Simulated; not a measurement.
**PbO under a change: uniaxial strain ε_xx = +2.40 %**

Base system: PbO (space group P4/nmm, No. 129; a = 4.034 Å, c = 4.994 Å; layered, stacked along the Cartesian z axis). Axes: x, y, z lie along a, b, c of the conventional cell.

It is then changed as follows: uniaxial strain ε_xx = +2.40 %, all other strain components held at zero, atoms relaxed at fixed cell.

Computed with Kohn–Sham DFT with the PBE-D3(BJ) functional, run with PAW and 420 eV plane waves, scalar-relativistic without spin-orbit coupling. Γ-centred 8×8×7 mesh, Fermi–Dirac width 0.05 eV.

```csv
quantity,base,changed,shift
volume per atom,20.32 Å³,20.81 Å³,+0.49 Å³
space group,P4/nmm (No. 129),Pmmn (No. 59),–
shortest interatomic distance,2.341 Å,2.345 Å,+0.004 Å
energy relative to the base (free energy F),0 meV/atom,+2.2 meV/atom,+2.2 meV/atom
"pressure (mean of the normal stresses, compression positive)",0.01 GPa,-1.06 GPa,-1.07 GPa
band gap (an upper bound: an edge found on the path is not a true extremum; the base alone),1.27 eV,1.39 eV,+0.12 eV
largest internal atomic displacement,–,0.026 Å,–
"stress (xx, yy, zz, yz, xz, xy; compression positive)",–,"(-1.46, -1.40, -0.33, 0.00, 0.00, 0.00) GPa",–
```

With Pb present, leaving out spin-orbit coupling can change the band edges. No phonon test of stability was made. The D3 term's C6 switches between coordination references near this geometry, which can add small steps to energies.
